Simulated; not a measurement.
Reference: AlSb (F-43m), r2SCAN with spin-orbit coupling, rigid bands (plane waves, PAW); geometry: cell and atoms relaxed with r2SCAN.

```
CELL_PARAMETERS angstrom
      0.00000     3.08868     3.08868
      3.08868     0.00000     3.08868
      3.08868     3.08868     0.00000
ATOMIC_POSITIONS crystal
  Al 0.00000 0.00000 0.00000
  Sb 0.75000 0.75000 0.75000
```

The band gap is 1.30 eV, the electron conductivity mass is 0.35 mₑ and the hole conductivity mass is 0.39 mₑ. The Seebeck coefficient, n-type 1e19 cm⁻³ is -327 μV/K.

Task: Swap Sb for P, keeping the structure type. How do these values move?

Result: AlP (F-43m): volume per atom 29.5 to 20.6 Å³; band gap rises (1.30 eV to 1.91 eV); electron conductivity mass stays about the same (0.35 mₑ to 0.34 mₑ); hole conductivity mass rises (0.39 mₑ to 0.69 mₑ); Seebeck coefficient, n-type 1e19 cm⁻³ falls in size (-327 μV/K to -264 μV/K).

Moves up to 5 % count as about the same. Masses are for dilute carriers at 300 K, harmonic means over directions unless an axis is named. Seebeck coefficients are for the stated density at 300 K, with one relaxation time for all states and whether or not that doping can be reached.
